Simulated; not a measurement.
Alloy series in Ti3AlC

Consider Ti3AlC in the anti-perovskite structure (space group Pm-3m, No. 221; a = 4.141 Å as relaxed with PBEsol; the starting cell is from a computed database, its experimental status unchecked).

The other end (x = 1) is Ti₃BeAl (space group Pm-3m, No. 221; a hypothetical phase, not in the database extracts checked): 16.24 Å³/atom, gap zero; this end may not be an ambient phase.

Be replaces a fraction x of C; each row is one arrangement (x, atoms in the cell, starting space group or random), fully relaxed.

The values are results of PBEsol (PAW; 420 eV plane waves; no spin-orbit coupling), not measurements.

Notes on the quantities. mixing energy: to 0.01 eV only: unlike meshes or grids; against an end that may be hypothetical; deviation of the volume from the linear: from the linear (Vegard-type) interpolation between the two ends.

| case | mixing energy | deviation of the volume from the linear |
|---|---|---|
| x(Be) = 0.5, 10 atoms, P4/mmm (arrangement B: Be and C in columns along c, alternating in the plane) | -0.01 eV/atom | -0.3 % |
| x(Be) = 0.5, 10 atoms, Fm-3m | -0.01 eV/atom | -0.1 % |
| x(Be) = 0.5, 10 atoms, P4/mmm (arrangement A: Be and C in layers alternating along c) | 0.00 eV/atom | -0.4 % |

Each cell is one ordered arrangement of few atoms, which overstates ordering effects compared with a random alloy. Whether these cells are dynamically stable was not tested. The final runs are not spin-polarised. An odd electron count without spin: Ti3AlC and Ti3BeAl. Ti3BeAl has a high density of states at the Fermi level and may be magnetic at this level.
